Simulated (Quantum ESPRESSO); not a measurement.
A relaxation of the atoms of the (110) slab of NaCl (cut from a parent of space group no. 225; 16 atoms in the cell) with Quantum ESPRESSO.

Method of the run: PBE, GBRV 1.5 ultrasoft (PBE) pseudopotentials (plane waves; Quantum ESPRESSO).

Input:

```fortran
&control
  calculation = 'relax',
  prefix = 'NaCl',
  outdir = './tmp/',
  pseudo_dir = './',
  forc_conv_thr = 1.2e-03,
/
&system
  ibrav = 0,
  nat = 16,
  ntyp = 2,
  ecutwfc = 40,
  ecutrho = 200,
  occupations = 'smearing',
  smearing = 'marzari-vanderbilt',
  degauss = 0.019992,
/
&electrons
  conv_thr = 7.3e-05,
  mixing_beta = 0.5,
  mixing_mode = 'local-TF',
/
&ions
/
ATOMIC_SPECIES
Na    22.9898  na_pbe_v1.5.uspp.F.UPF
Cl    35.4500  cl_pbe_v1.4.uspp.F.UPF
ATOMIC_POSITIONS crystal
Na    0.00513200    0.62908100    0.45520200
Na    0.49737000    0.37441600    0.36456100
Na    0.49884600    0.87620700    0.36267800
Na    0.00053900    0.12343300    0.45528200
Na   -0.00085100    0.12551700    0.63358800
Na    0.49695300    0.87380400    0.54513800
Na    0.49989300    0.37843400    0.54668500
Na    0.00080400    0.62235200    0.63507300
Cl   -0.00177600    0.87565300    0.36553200
Cl    0.49761900    0.12294000    0.45443400
Cl    0.50290000    0.62540400    0.45484900
Cl   -0.00050900    0.37797400    0.36434500
Cl   -0.00232500    0.37138100    0.54580700
Cl    0.50434100    0.62219300    0.63483300
Cl    0.50412600    0.12597600    0.63482900
Cl   -0.00306200    0.87523600    0.54716400
K_POINTS automatic
3 2 1  0 0 0
CELL_PARAMETERS angstrom
   5.60321800     0.00000000     0.00000000
   0.00000000     7.92414700     0.00000000
   0.00000000     0.00000000    21.92710000
```

Log, with long lists cut:

```
     Self-consistent Calculation

     iteration #  1     ecut=    40.00 Ry     beta= 0.50

     Threshold (ethr) on eigenvalues was too large:
     Diagonalizing with lowered threshold

     negative rho (up, down):  1.311E-01 0.000E+00

     total energy              =   -1031.18651047 Ry
     estimated scf accuracy    <       0.66544530 Ry

     iteration #  2     ecut=    40.00 Ry     beta= 0.50

     negative rho (up, down):  1.324E-01 0.000E+00

     total energy              =   -1031.06625681 Ry
     estimated scf accuracy    <       0.33688972 Ry

     iteration #  3     ecut=    40.00 Ry     beta= 0.50

     negative rho (up, down):  1.126E-01 0.000E+00

     total energy              =   -1031.09457615 Ry
     estimated scf accuracy    <       0.06705851 Ry

   [... 6 blocks of this kind left out ...]

     iteration # 10     ecut=    40.00 Ry     beta= 0.50

     negative rho (up, down):  1.198E-01 0.000E+00

     total energy              =   -1031.08672052 Ry
     estimated scf accuracy    <       0.00010846 Ry

     iteration # 11     ecut=    40.00 Ry     beta= 0.50

     negative rho (up, down):  1.200E-01 0.000E+00
     End of self-consistent calculation

     the Fermi energy is    -0.3328 ev

!    total energy              =   -1031.08674208 Ry
     estimated scf accuracy    <       0.00001383 Ry
     smearing contrib. (-TS)   =      -0.00000000 Ry
     internal energy E=F+TS    =   -1031.08674208 Ry

     convergence has been achieved in  11 iterations

     negative rho (up, down):  1.200E-01 0.000E+00

     Forces acting on atoms (cartesian axes, Ry/au):

     atom    1 type  1   force =    -0.00160954   -0.00267560   -0.00470950
     atom    2 type  1   force =     0.00078650    0.00031528    0.01335607
     atom    3 type  1   force =     0.00007543   -0.00061881    0.01457938
     atom    4 type  1   force =    -0.00121709    0.00152150   -0.00567883
     atom    5 type  1   force =     0.00108492   -0.00048854   -0.00847779
   [... lines left out ...]
     Total force =     0.034525     Total SCF correction =     0.013768
     the Fermi energy is    -0.5780 ev
!    total energy              =   -1031.09916949 Ry
     Total force =     0.001737     Total SCF correction =     0.001867
     bfgs converged in  18 scf cycles and  17 bfgs steps
     Final energy             =   -1031.0991694876 Ry
   [... lines left out ...]
Cl              -0.0004895242        0.3752647665        0.3596859139
Cl               0.0005655225        0.3750354919        0.5452642392
Cl               0.5000871979        0.6244960720        0.6406260847
Cl               0.4996477746        0.1250430879        0.6403502364
Cl               0.0003198881        0.8745046588        0.5452914931
End final coordinates

   JOB DONE.
```

The run converged.  The full log also holds: “SCF correction compared to forces is large: reduce conv_thr to get better values”. The full log also holds: “WARNING: bfgs curvature condition failed, Theta= 0.949”.

Summary of the result:
```
Property                                                   Value
------------------------------------------------  --------------
Free energy E − TS                                -14028.8189 eV
Top of the valence band (on the code's own zero)        -3.41 eV
Gap on the k-point mesh                                  4.30 eV
Largest force (vector length)                         0.018 eV/Å
Relaxation steps                                              17
```

The starting cell comes from a database of computed structures (which also holds hypothetical and non-ambient phases and stackings), without a prior relaxation at this level. The slab is cut from that crystal, and its faces start unrelaxed. Its lattice was rescaled in the plane by a random factor within 2.5 % of one. For this run, on top of that: atoms moved at random. Spin polarisation is off, though cut faces can carry moments; a gap of a slab can lie between surface states.

Cost on one core of a shared machine: roughly 30 min.
